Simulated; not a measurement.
Starting geometry of a relaxation of a model of amorphous Al₂₈O₄₄Hf, as a machine-learned potential (CHGNet) left it. It is a model cell: composition and starting density were chosen by hand, and all elements were melted together.

```
CELL_PARAMETERS angstrom
      9.29303     0.00000     0.00000
      0.00000     9.29303     0.00000
      0.00000     0.00000     9.29303
ATOMIC_POSITIONS crystal
  Al 0.85680 0.24760 0.45750
  Al 0.53948 0.86293 0.69587
  Al 0.52399 0.56414 0.68999
  Al 0.41411 0.30289 0.18030
  Al 0.01305 0.04790 0.30293
  Al 0.27190 0.78208 0.03306
  Al 0.57689 0.03948 0.43058
  Al 0.31029 0.52137 0.41225
  Al 0.13232 0.64538 0.70631
  Al 0.85264 0.90123 0.56143
  Al 0.06749 0.37609 0.22132
  Al 0.88104 0.31310 0.96519
  Al 0.04254 0.74414 0.33176
  Al 0.60072 0.39668 0.45584
  Al 0.16441 0.13694 0.00057
  Al 0.75609 0.50325 0.21361
  Al 0.29680 0.47417 0.91293
  Al 0.54408 0.01249 0.13431
  Al 0.82110 0.72914 0.82708
  Al 0.27688 0.07714 0.37834
  Al 0.82976 0.03871 0.89241
  Al 0.03127 0.61613 0.05372
  Al 0.29665 0.80047 0.49712
  Al 0.86438 0.53848 0.55887
  Al 0.13874 0.29440 0.64404
  Al 0.48330 0.67554 0.18818
  Al 0.77348 0.83767 0.15287
  Al 0.25275 0.98779 0.76609
  O  0.30564 0.29231 0.00479
  O  0.75451 0.41285 0.05097
  O  0.65838 0.95950 0.27627
  O  0.89719 0.73040 0.47720
  O  0.78483 0.44033 0.39366
  O  0.16871 0.15973 0.78380
  O  0.16775 0.65547 0.90446
  O  0.16541 0.63059 0.49184
  O  0.43649 0.85530 0.11172
  O  0.96437 0.13905 0.98588
  O  0.93360 0.88859 0.23658
  O  0.16865 0.11579 0.19983
  O  0.20075 0.45573 0.73518
  O  0.95941 0.35534 0.58552
  O  0.66038 0.21139 0.47855
  O  0.39244 0.68559 0.35410
  O  0.04583 0.41236 0.02135
  O  0.94567 0.24053 0.28379
  O  0.25174 0.40413 0.27003
  O  0.96381 0.55286 0.23571
  O  0.75110 0.20947 0.83552
  O  0.67436 0.67763 0.20015
  O  0.54164 0.18754 0.05381
  O  0.87424 0.90836 0.76000
  O  0.40274 0.96926 0.49224
  O  0.21773 0.95322 0.95268
  O  0.42277 0.72140 0.63864
  O  0.66400 0.92846 0.56830
  O  0.43933 0.13470 0.28555
  O  0.43382 0.44780 0.53648
  O  0.70590 0.95536 0.00986
  O  0.93848 0.61650 0.72556
  O  0.18542 0.83912 0.66960
  O  0.54124 0.42815 0.26411
  O  0.45289 0.02183 0.77853
  O  0.63495 0.72190 0.79231
  O  0.87769 0.72155 0.00596
  O  0.14870 0.72301 0.16573
  O  0.15990 0.90831 0.38734
  O  0.68392 0.49818 0.61657
  O  0.47685 0.43118 0.82523
  O  0.20406 0.20659 0.49302
  O  0.38474 0.59864 0.04237
  O  0.91857 0.05979 0.47943
  Hf 0.53382 0.22623 0.85175
```

These are PBE, scalar-relativistic without spin-orbit coupling (plane waves to 420 eV, PAW) values and carry that method's errors. Sampling: the zone centre alone; Fermi-Dirac width 0.02 eV; no spin polarisation. The cell may change its shape at fixed volume.

Neighbours within Al-Al 2.66 Å, Al-O 2.26 Å, Al-Hf 3.00 Å, O-O 1.58 Å, O-Hf 2.65 Å, Hf-Hf 3.34 Å count as bonded. Two cations that share two anions don't count as bonded, nor two that share one unless they lie closer than Al-Al 2.59 Å, Al-Hf 2.92 Å, Hf-Hf 3.25 Å.

### Question
What does the relaxation do?

### Answer
The cubic cell distorts strongly at fixed volume: it stretches along x and z and shrinks along y, so that the diagonal entries of its cell matrix become 9.602, 8.804 and 9.498 Å, and it also shears. With this, the energy falls by 22 meV/atom in 12 steps, and the largest force component goes from 0.47 to 0.004 eV/Å. The calculation finished and met its thresholds. Stress components of up to 0.1 GPa stay. Mean coordination at one set of cut-offs (metal atoms count anions alone where O, N, F or Cl are present): Al 4.71 to 4.71, O 3.11 to 3.09, Hf 5.00 to 4.00.

### Question
How do the atoms move (Å, apart from the cell's own change and a common shift)?

### Answer

```csv
atom,dx,dy,dz
Al16,0.28,0.05,-0.02
O40,-0.18,0.20,-0.02
Al11,0.09,-0.25,0.00
Al26,0.10,-0.18,0.10
O62,-0.15,0.14,0.00
Al4,-0.11,0.13,-0.11
O70,-0.07,0.16,-0.10
O36,0.07,0.01,-0.17
O57,-0.11,0.03,-0.13
Al9,-0.10,0.05,0.13
Al6,0.08,-0.05,0.12
O54,0.15,0.03,0.04
Al19,-0.04,-0.12,0.07
O51,-0.06,0.12,-0.01
O32,0.09,-0.06,0.08
Al13,0.08,-0.10,0.02
Al20,0.02,0.13,-0.03
O60,-0.04,-0.09,0.09
O38,0.04,-0.08,-0.09
Al5,0.00,-0.01,0.13
O29,-0.12,0.02,-0.04
O46,-0.12,-0.04,0.02
Al14,-0.02,0.07,-0.10
O48,0.10,-0.03,0.05
O71,0.01,-0.11,0.05
O67,0.02,0.11,0.00
O45,-0.07,-0.05,0.08
O53,0.02,0.11,-0.01
Hf73,0.11,-0.01,0.02
Al1,-0.09,-0.01,-0.06
O31,0.02,0.11,-0.01
O39,0.00,-0.07,0.08
O37,0.08,-0.06,0.04
Al25,-0.08,0.00,-0.07
O52,-0.08,-0.06,0.00
Al3,0.00,-0.05,-0.08
O56,-0.01,-0.09,-0.03
O69,-0.08,-0.01,-0.06
Al27,-0.01,0.08,0.05
O58,0.04,-0.07,-0.05
O47,0.01,0.04,-0.08
Al12,-0.02,-0.02,0.08
O41,-0.01,0.06,-0.07
O44,0.06,0.06,0.02
O34,-0.04,-0.01,-0.07
Al18,-0.05,0.06,0.03
Al10,-0.04,-0.05,0.05
O33,-0.06,0.04,-0.03
Al22,0.06,0.01,0.05
Al28,0.04,0.00,0.07
Al15,-0.05,0.03,-0.05
O50,0.08,0.00,0.01
O35,0.01,-0.02,0.07
O30,0.01,-0.03,0.06
O64,0.01,-0.07,0.02
O66,0.05,0.05,0.03
Al8,0.04,-0.03,-0.06
O42,-0.05,-0.01,-0.05
Al17,0.01,0.02,-0.07
Al21,0.00,-0.07,0.01
O68,-0.02,0.02,-0.06
O72,-0.02,-0.03,0.05
Al24,-0.05,-0.01,0.03
O59,0.00,0.06,0.02
Al7,-0.01,-0.05,-0.03
Al2,0.05,-0.01,-0.01
O43,-0.03,0.00,-0.05
O65,0.04,-0.03,0.02
O49,0.02,0.03,0.02
Al23,0.03,0.02,0.00
O63,0.02,0.01,-0.02
O61,0.02,-0.01,0.01
O55,0.00,0.02,0.01
```
